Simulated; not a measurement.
Given:

Host crystal: monolayer 1H MoS2, with a band gap (PBE, scalar-relativistic without spin-orbit coupling).

End structure of Co on monolayer 1H MoS2, one in a 3x3 cell, started at the site 'bridge S-S (span 3.2 Å)':

```xyz
28
Lattice="9.5540 0.0000 0.0000 -4.7770 8.2740 0.0000 0.0000 0.0000 22.5000" Properties=species:S:1:pos:R:3 pbc="T T T"
Mo    -0.0330     1.8471    11.2461
Mo    -1.6088     4.5959    11.2556
Mo    -3.2172     7.3424    11.2531
Mo     3.1703     1.8585    11.2526
Mo     1.5923     4.5967    11.2500
Mo    -0.0209     7.3564    11.2529
Mo     6.3526     1.8374    11.2558
Mo     4.7655     4.5932    11.2618
Mo     3.1749     7.3403    11.2507
S      1.6191     0.8947    12.8831
S      0.0008     3.7504    12.8881
S     -1.6139     6.4352    12.8111
S      4.7568     0.9227    12.8111
S      3.1732     3.6813    12.8223
S      1.5766     6.4337    12.8105
S      7.8888     0.8673    12.8884
S      6.3620     3.6714    12.8212
S      4.7589     6.4287    12.8224
S      1.5603     0.9279     9.7100
S     -0.0115     3.6692     9.6986
S     -1.6120     6.4367     9.6888
S      4.7569     0.9202     9.6887
S      3.1797     3.6780     9.6866
S      1.5723     6.4366     9.6848
S      7.9537     0.9183     9.6985
S      6.3576     3.6741     9.6929
S      4.7651     6.4249     9.6875
Co    -0.0654     1.8643    13.8082
```

Set-up: 28 atoms; mesh 2x2x1; 0.01 eV smearing; dipole correction on; 1 atoms held, the rest relaxed; no symmetry held; spin-polarised, ending with about 1.0 μB a cell; orders that need a larger cell were not tried, no spin-orbit, no U, no dispersion correction. At the end it is bonded to Mo + 3 S. In PBE it is, or lies within 0.03 eV of, the lowest of the starts that converged.

A negative adsorption energy means that the adsorbate is more stable on the surface than in its reference.

**Question.** Predict the adsorption energy against an atom of hcp Co, ferromagnetic from PBE.

**Answer.** 2.34 eV

**Question.** Estimate the change of the step from the bottom to the top vacuum level, against the clean slab that PBE returns for this input.

**Answer.** -0.53 eV
